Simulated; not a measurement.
**(Si)12/(Ge)4 diamond-structure (110) superlattice on Ge (the substrate's cell is 0.3 % off cubic on its mesh, so the two in-plane strains differ)**

A (110) superlattice of 12 layers of Si and 4 of Ge (both in the diamond structure), in-plane lattice that of Ge; the cell holds Si24Ge8; the substrate's cell, relaxed on its own mesh, departs from cubic by 0.3 %.

Computed with PBE (plane waves to 420 eV, PAW). Spin–orbit coupling is left out; PBE gaps are too small against experiment. Its k-point mesh 8×6×1, Fermi–Dirac width 0.01 eV.

```
Property                                                                                        Result
---------------------------------------------------------------------  -------------------------------
period                                                                                         30.90 Å
in-plane lattice vector                                                                        4.078 Å
strain of bulk Si held on this lattice, in plane and along the normal  +5.42 and +5.13 %, then -1.89 %
PBE gap of the superlattice over the mesh and listed points off it                             0.17 eV
```

```
GeSi3
1.0
    4.07765     0.00000     0.00000
    0.00000     5.75065     0.00000
    0.00000     0.00000    30.90315
Si Ge
24 8
Direct
  0.00000   0.00641   0.99912
  0.50000   0.24359   0.99912
  0.50000   0.50415   0.05969
  0.00000   0.74585   0.05969
  0.00000   0.00330   0.12097
  0.50000   0.24670   0.12097
  0.50000   0.50318   0.18238
  0.00000   0.74682   0.18238
  0.00000   0.00319   0.24378
  0.50000   0.24681   0.24378
  0.50000   0.50318   0.30519
  0.00000   0.74682   0.30519
  0.00000   0.00318   0.36659
  0.50000   0.24682   0.36659
  0.50000   0.50319   0.42800
  0.00000   0.74681   0.42800
  0.00000   0.00318   0.48940
  0.50000   0.24682   0.48940
  0.50000   0.50330   0.55081
  0.00000   0.74670   0.55081
  0.00000   0.00415   0.61209
  0.50000   0.24585   0.61209
  0.50000   0.50641   0.67266
  0.00000   0.74359   0.67266
  0.00000   0.99719   0.73625
  0.50000   0.25281   0.73625
  0.50000   0.49912   0.80282
  0.00000   0.75088   0.80282
  0.00000   0.99912   0.86896
  0.50000   0.25088   0.86896
  0.50000   0.49719   0.93553
  0.00000   0.75281   0.93553
```
